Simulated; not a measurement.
# A computed series for LiCl: response to strain

The reference is LiCl in the rock salt structure (space group Fm-3m, No. 225; a = 5.150 Å).

Strains are applied to the cell and any free atomic positions relax.

The values are results of PBE (PAW; 420 eV plane waves; without spin-orbit coupling), not measurements.

Notes on the quantities. energy relative to the base: free energy F.

| variant | shortest interatomic distance | band gap | energy relative to the base |
|---|---|---|---|
| base | 2.575 Å | 6.26 eV | 0 meV/atom |
| isotropic strain −3.00 % | 2.498 Å | 6.81 eV | +15 meV/atom |
| isotropic strain −2.00 % | 2.524 Å | 6.61 eV | +6.5 meV/atom |
| isotropic strain −1.50 % | 2.537 Å | 6.52 eV | +3.6 meV/atom |
| isotropic strain −0.50 % | 2.562 Å | 6.34 eV | +0.4 meV/atom |
| isotropic strain +1.00 % | 2.601 Å | 6.09 eV | +1.5 meV/atom |
| isotropic strain +1.50 % | 2.614 Å | 6.01 eV | +3.3 meV/atom |
| isotropic strain +2.00 % | 2.627 Å | 5.94 eV | +5.7 meV/atom |
| isotropic strain +2.50 % | 2.640 Å | ? | ? |
| isotropic strain +3.00 % | 2.652 Å | 5.79 eV | +12 meV/atom |

**Question.** What belongs in the blanks?

**Answer.** 
- isotropic strain +2.50 %, band gap: 5.86 eV
- isotropic strain +2.50 %, energy relative to the base: +8.8 meV/atom

Stability against distortions was not tested.
